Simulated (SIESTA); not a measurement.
# Short convergence ladders for a (100) slab of IrO2 (cut from a parent of space group no. 136; 6 atoms in the cell)

```xyz
6
Lattice="4.5225 0.0000 0.0000 0.0000 3.1658 0.0000 0.0000 0.0000 17.9979" Properties=species:S:1:pos:R:3 pbc="T T T"
Ir     0.0000     0.0000    10.1296
Ir     2.2612     1.5829     7.8683
O      1.3929     0.0000     7.0000
O      0.8683     1.5829     9.2613
O      3.6542     1.5829    10.9979
O      3.1296     0.0000     8.7366
```

Base method: GGA PBE, numerical atomic orbitals DZP, PseudoDojo PBE standard norm-conserving potentials (rewritten from UPF to PSML) in SIESTA.

Base settings: XC.functional = GGA; XC.authors = PBE; potentials = PseudoDojo PBE standard; PAO.BasisSize = DZP; PAO.EnergyShift = 0.01 Ry; MeshCutoff = 400 Ry; kgrid.MonkhorstPack = 4 5 1; OccupationFunction = FD; ElectronicTemperature = 0.1 eV; MaxSCFIterations = 150.

**The vacuum**

The mesh stays at the base's, so the ladder's end is converged at best in this setting alone.

Only quantities that move along the ladder and can be compared are tabulated; forces are left out, as grid noise moves with the cell.

```csv
vacuum between outermost atoms (Å),free energy less the last step's (meV/atom)
3.0,-21.92
4.0,-1.48
5.0,-0.38
6.0,-0.07
7.0,-0.07
8.0,-0.03
10.0,0.00
12.0,-0.02
14.0,-0.07
17.0,0.02
20.0,-0.02
25.0,-0.01
30.0,0.00
```

Smallest vacuum between outermost atoms (Å) that holds the free energy within 2 meV/atom of the last step, with all finer ones: 4.0; the step before is off by 22 meV/atom.

**The k-point mesh**

Only quantities that move along the ladder and can be compared are tabulated.

```tsv
kgrid.MonkhorstPack	free energy less the last step's (meV/atom)	largest difference of a force vector from the last step's (eV/Å)
2 2 1	-91.43	1.134
2 3 1	18.07	0.242
3 4 1	-3.03	0.153
4 5 1	0.64	0.107
4 6 1	0.55	0.043
5 7 1	-0.56	0.013
5 8 1	0.29	0.012
6 9 1	0.10	0.008
7 10 1	-0.16	0.003
9 12 1	0.04	0.001
10 14 1	-0.01	0.000
12 17 1	0.00	0.000
14 19 1	0.00	0.000
16 23 1	0.00	0.000
19 27 1	0.00	0.000
```

Coarsest kgrid.MonkhorstPack that holds the forces within 0.005 eV/Å of the last step, with all finer ones: 7 10 1; the step before is off by 0.008 eV/Å.

Coarsest kgrid.MonkhorstPack that holds the free energy within 1 meV/atom of the last step, with all finer ones: 4 5 1; the step before is off by 3.0 meV/atom.

**The cutoff of the real-space grid**

The mesh stays at the base's, so the ladder's end is converged at best in this setting alone.

Only quantities that move along the ladder and can be compared are tabulated.

| MeshCutoff | free energy less the last step's (meV/atom) | largest difference of a force vector from the last step's (eV/Å) |
|---|---|---|
| 200 Ry (216 Ry used) | 1.73 | 0.029 |
| 240 Ry (248 Ry used) | 1.25 | 0.008 |
| 280 Ry (282 Ry used) | 1.02 | 0.005 |
| 340 Ry (341 Ry used) | 0.59 | 0.008 |
| 400 Ry (441 Ry used) | 0.25 | 0.004 |
| 480 Ry (486 Ry used) | 0.23 | 0.005 |
| 600 Ry (622 Ry used) | 0.10 | 0.001 |
| 800 Ry (804 Ry used) | 0.00 | 0.000 |

State of the free energy at the end of the ladder: still drifting one way, by 0.23 meV/atom over the last two steps, so the last step is no safe reference.

Coarsest MeshCutoff that holds the forces within 0.01 eV/Å of the last step, with all finer ones: 240 Ry (248 Ry used); the step before is off by 0.029 eV/Å.

On the base run: the starting cell has typed, rounded lattice constants, without a prior relaxation at this level. The slab is cut from that crystal, and its faces are unrelaxed. Its lattice was rescaled by up to half a per cent. Spin polarisation is off. Values carry the incompleteness of an atom-centred basis. In the base run, forces exceed 1 eV/Å. Without a gap this mesh is coarse (it stands for a supercell whose shortest in-plane vector is 16 Å).
